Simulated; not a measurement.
Consider a 12-atom supercell of TiSi2 in the C49 structure (space group Cmcm, No. 63; conventional cell a = 3.546 Å, b = 13.565 Å, c = 3.580 Å) at its relaxed geometry. The supercell is not the conventional cell: its edges are 7.010, 5.039 and 5.039 Å.

Computed with PBE (PAW; 420 eV plane waves; without spin-orbit coupling), earlier PAW set.

Base values:

- Pressure = 0.0 GPa

One thing is altered: a neutral Si on a Ti site (antisite), atoms relaxed at fixed cell, starting from a slightly rattled geometry.

Problem. How does this affect the pressure, largest displacement of a host atom from its site in the perfect cell and shift of the substituted atom off its lattice site?

Solution. The pressure goes from zero to 2.3 GPa; the largest displacement of a host atom from its site in the perfect cell amounts to 1.39 Å; the shift of the substituted atom off its lattice site amounts to 1.21 Å. With shifts this large, the cell has rearranged, and the pressure is that of the rearranged structure, not of a simple antisite with Si near the Ti site.

The cell is small, so the values are those of an ordered compound at a high defect concentration; dilute-limit values will differ. All final runs are without spin polarisation. The defect cell is not spin-polarised.
